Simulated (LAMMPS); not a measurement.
Symmetric tilt boundaries about [001] in Si (diamond structure) at 0 K, each the lowest of many starting structures.

Model: classical force field (static), pair style tersoff, file SiCGe.tersoff (SiCGe.tersoff-Si(D)-Ge) (LAMMPS).

| rotation (°) | energy | Σ | excess volume | plane |
|---|---|---|---|---|
| 22.6 | 0.958 J/m² | 13 | 0.06 Å | (510) |
| 28.1 | 0.875 J/m² | 17 | 0.07 Å | (410) |
| 36.9 | 0.654 J/m² | 5 | 0.12 Å | (310) |
| 53.1 | 0.661 J/m² | 5 | 0.06 Å | (210) |
| 67.4 | 0.781 J/m² | 13 | 0.00 Å | (320) |
| 73.7 | 0.805 J/m² | 25 | 0.03 Å | (430) |

Caution: for some boundaries under three starts reached the lowest energy, so a lower structure may have been missed.
